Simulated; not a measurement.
Faces of orthorhombic SnS in 1x1 cells, as slabs relaxed from ideal cuts; for each face the lowest of the symmetric, stoichiometric cuts and spin starts that were computed. The slabs start with the symmetry of their cuts; real faces may buckle, or reconstruct in larger cells. No spin-orbit coupling, no Hubbard U.

Computed with PBE with D3(BJ) dispersion (plane waves to 420 eV, PAW).

| face | cell area (Å²) | outermost plane spacing of the ideal cut (Å) | γ unrelaxed (J/m²) | γ relaxed (J/m²) | ionisation potential, top face (eV) |
|---|---|---|---|---|---|
| (001) (12 S–Sn bonds formed; S ended outermost) | 44.58 | 0.37 | 1.11 | 0.56 | … |
| (010) | 47.57 | 2.00 | 0.72 | 0.60 | … |
| (011) (4 S–Sn bonds formed; S ended outermost) | 65.19 | 0.25 | 0.60 | 0.43 | 4.10 |
| (100) | 17.05 | 0.32 | 0.31 | 0.31 | – |
| (101) (12 S–Sn bonds formed) | 47.73 | 0.20 | 0.97 | 0.48 | 5.40 |
| (110) (S ended outermost) | 50.53 | 0.11 | 0.83 | … | 4.73 |
| (111) (4 S–Sn bonds formed; S and Sn ended level outermost) | 67.39 | 0.33 | 0.60 | 0.45 | 4.44 |

Question: Fill in the missing entries.

Answer: 
- (001) (12 S–Sn bonds formed; S ended outermost), ionisation potential, top face (eV): 4.88
- (010), ionisation potential, top face (eV): 4.63
- (110) (S ended outermost), γ relaxed (J/m²): 0.58
